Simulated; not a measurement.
# A constructed model of the (111) surface of fcc Cu, a layer of Os in place of the third plane (bottom of the slab: a bare face, its two planes held)

The numbers are results of PBE (plane waves to 420 eV, PAW), not measurements.

Model: 6-atom slab, 10.6 Å thick at the start with caps and adatoms (thin: gaps and levels are the slab's own), 17x17x1 mesh, Fermi-Dirac 0.1 eV, dipole correction, 2 atoms held, the rest relaxed; held to the start's symmetry, so lower structures may exist; no spin, no spin-orbit, no U. In PBE it is, or lies within 0.01 eV a 1x1 cell of, the lowest of the 2 structures of its composition computed so far; larger cells were not tried.

The work function of the top face is 4.77 eV and the energy released by relaxation is 0.024 eV. The cost is very roughly 3 core-minutes.
